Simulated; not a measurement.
The parent structure is TiN in the rock salt structure (space group Fm-3m, No. 225; a = 4.2476 Å; relaxed with 0.1 eV smearing). Axes: x, y, z lie along the cube axes.

Calculations: PBE, no spin-orbit coupling.

A first run, uniaxial strain ε_zz = −1.19 %, gives secant values C11 ≈ 620 GPa and C12 ≈ 130 GPa from its stress. A second run applies isotropic strain −1.65 %.

What does linear elasticity predict for the bulk modulus −ΔP/(ΔV/V₀) in the second run, and what does the run give?

Linear elasticity: (C11 + 2 C12)/3 = 290 GPa. The run gives 310 GPa; any difference comes from nonlinear terms at these strains and numerical noise.

Whether these cells are dynamically stable was not tested. All final runs are without spin polarisation.
